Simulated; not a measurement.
Native point defects in rock-salt CaO, Ca-rich limit (Δμ(Ca) = 0.00 eV, Δμ(O) = -5.89 eV), Fermi level 1.80 eV above the valence-band maximum.

Calculation: PBE, PAW (plane waves to 420 eV). Cell and caveats: 64-site cell; 2×2×2 shifted k-points; host gap 3.66 eV; charged states image-corrected; corrections pass 1 eV, so highly charged states may be off by several tenths; flagged in the runs: for some of the defects a doubtful potential alignment.

```
defect           charge  E_f at the VBM (eV)
---------------  ------  -------------------
Ca interstitial      +2                 0.06
O vacancy            +2                -3.42
O vacancy            +1                -2.04
O vacancy             0                 0.78
O interstitial        0                 7.23
O interstitial       −1                 9.67
O interstitial       −2                11.46
```

**Question.** Which of these defects is cheapest at this Fermi level, each in its lowest charge state (E_f = E_f(VBM) + q E_F)?

**Answer.** O vacancy: q = +1, -2.04 + (+1)(1.8) = -0.24 eV; Ca interstitial: q = +2, 0.06 + (+2)(1.8) = 3.66 eV; O interstitial: q = 0, 7.23 + (0)(1.8) = 7.23 eV. Not listed: Ca vacancy, O interstitial started as a split pair with O. The cheapest of those listed is O vacancy.
